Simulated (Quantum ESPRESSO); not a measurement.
**Quantum ESPRESSO on a (001) slab of CoO (cut from a parent of space group no. 225; 12 atoms in the cell)**

The first run did not converge. Several remedies were tried. Method: DFT, PBE+U, plane waves, PSlibrary PAW (PBE) pseudopotentials.

The input file:

```fortran
&CONTROL
    calculation = 'scf'
    prefix = 'run'
    outdir = './tmp/'
    pseudo_dir = './'
    tprnfor = .true.
    tstress = .true.
/
&SYSTEM
    ibrav = 6
    celldm(1) = 5.4069788741
    celldm(3) = 9.181336828309
    nat = 12
    ntyp = 2
    ecutwfc = 55
    ecutrho = 330
    occupations = 'smearing'
    smearing = 'marzari-vanderbilt'
    degauss = 0.0073499
    nspin = 2
    starting_magnetization(1) = 0.333
/
&ELECTRONS
    conv_thr = 1.0d-10
    mixing_beta = 0.3
    mixing_mode = 'local-TF'
/
ATOMIC_SPECIES
Co    58.9332  Co.pbe-n-kjpaw_psl.1.0.0.UPF
O     15.9990  O.pbe-n-kjpaw_psl.0.1.UPF
ATOMIC_POSITIONS {crystal}
Co    0.5000000000    0.5000000000    0.3827160000
Co    0.0000000000    0.0000000000    0.3045290000
Co    0.5000000000    0.5000000000    0.5390920000
Co    0.0000000000    0.0000000000    0.4609040000
Co    0.5000000000    0.5000000000    0.6954710000
Co    0.0000000000    0.0000000000    0.6172840000
O     0.0000000000    0.0000000000    0.3827160000
O     0.5000000000    0.5000000000    0.3045290000
O     0.0000000000    0.0000000000    0.5390920000
O     0.5000000000    0.5000000000    0.4609040000
O     0.0000000000    0.0000000000    0.6954710000
O     0.5000000000    0.5000000000    0.6172840000
K_POINTS {automatic}
7 7 1  0 0 0
HUBBARD {atomic}
U Co-3d 3.32
```

Output, abridged:

```
     Self-consistent Calculation

     iteration #  1     ecut=    55.00 Ry     beta= 0.30

     =================== HUBBARD OCCUPATIONS ===================
     ------------------------ ATOM    1 ------------------------
     Tr[ns(  1)] (up, down, total) =   4.98997  2.82441  7.81438
     Atomic magnetic moment for atom   1 =   2.16557
     SPIN  1
     eigenvalues:
       0.998  0.998  0.998  0.998  0.998
     SPIN  2
     eigenvalues:
       0.313  0.316  0.728  0.728  0.740
   [... 5 blocks of this kind left out ...]

     Number of occupied Hubbard levels =   44.8469

     negative rho (up, down):  9.597E-06 3.504E-06

     total energy              =   -1220.76556903 Ry
     estimated scf accuracy    <       4.60733754 Ry

   [... lines left out ...]

   [... 95 blocks of this kind left out ...]

     iteration # 99     ecut=    55.00 Ry     beta= 0.30

     negative rho (up, down):  1.063E-03 1.372E-03

     total energy              =   -1221.16596896 Ry
     estimated scf accuracy    <       0.00608562 Ry

     total magnetization       =    15.94 Bohr mag/cell
     absolute magnetization    =    16.03 Bohr mag/cell

     iteration #100     ecut=    55.00 Ry     beta= 0.30

     negative rho (up, down):  1.212E-03 1.617E-03

     total energy              =   -1221.16125211 Ry
     estimated scf accuracy    <       0.01514417 Ry

     total magnetization       =    16.18 Bohr mag/cell
     absolute magnetization    =    16.26 Bohr mag/cell
     End of self-consistent calculation

     convergence NOT achieved after 100 iterations: stopping

   JOB DONE.
```

Question: Which changes of the SCF settings fix it?

Answer: Two of the five changes tried led to convergence, each on its own: either diago_david_ndim: default → 3, or smearing: marzari-vanderbilt → fermi-dirac together with degauss: 0.0073499 Ry → 0.0147 Ry. Others that were not tried may work too.

| change | ending | iterations | energy (eV/atom) | net moment (μB/atom) |
|---|---|---|---|---|
| mixing_beta: 0.3 → 0.2; mixing_mode: local-TF → plain | not converged | 100 | – | – |
| diago_david_ndim: default → 3 | converged | 74 | -1384.5756 | 1.33 |
| diago_full_acc: default → true | not converged | 100 | – | – |
| mixing_beta: 0.3 → 0.2 | not converged | 100 | – | – |
| smearing: marzari-vanderbilt → fermi-dirac; degauss: 0.0073499 Ry → 0.0147 Ry | converged | 54 | -1384.7242 | 1.39 |

All runs start with parallel moments on Co (ferromagnetic), whereas bulk CoO is antiferromagnetic at low temperature; antiparallel orders were not tried. The two converged runs end with different net moments and use different smearing, which itself shifts the energy, so the lower energy of the Fermi–Dirac run does not show that it found a better state.

The starting cell was generated: these elements placed on a structure prototype, without a prior relaxation; it need not be a known phase or ordering of this composition. The slab is cut from that crystal, and its faces are unrelaxed. Its lattice was rescaled in the plane by a random factor within 2.5 % of one.
